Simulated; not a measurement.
Lowest of 7 computed structures of the (110) face of germanium against the chemical potentials of H and Cl, with its surface energy in J/m². Each slab's bottom is built like the top and closed by H; its share is half the symmetric H-closed slab's excess energy. Atoms count from the bulk crystal, ½ H2 and ½ Cl2 at 0 K; no zero-point or thermal terms; pairings within the small cells named, not the largest reconstructions. Small differences also carry the error of unlike k-meshes. Structures: A: no caps; B: Cl on 1 of 2 dangling bonds, none on a one-bond Ge at depth 0.0 Å; C: Cl on every dangling bond; D: H on every dangling bond; E: Cl on a one-bond Ge at depth 0.0 Å, H on the other 1 dangling bonds.

Computed with PBE (plane waves to 420 eV, PAW).

```
Δμ(H) (eV)  Δμ(Cl) = -2.6 eV  Δμ(Cl) = -2.2 eV  Δμ(Cl) = -1.9 eV  Δμ(Cl) = -1.6 eV  Δμ(Cl) = -1.3 eV
----------  ----------------  ----------------  ----------------  ----------------  ----------------
-1.6                  A 1.27            A 1.27            B 1.07            C 0.80            C 0.39
-1.3                  A 1.27            A 1.27            B 1.07            C 0.80            C 0.39
-1.0                  A 1.27            A 1.27            B 1.07            C 0.80            C 0.39
-0.7                     ___            A 1.27            B 1.07               ___            C 0.39
-0.4                     ___               ___            D 0.88            E 0.71               ___
```

Some entries are withheld; supply them.


- -0.7, Δμ(Cl) = -2.6 eV: A 1.27
- -0.7, Δμ(Cl) = -1.6 eV: C 0.80
- -0.4, Δμ(Cl) = -2.6 eV: D 0.88
- -0.4, Δμ(Cl) = -2.2 eV: D 0.88
- -0.4, Δμ(Cl) = -1.3 eV: C 0.39
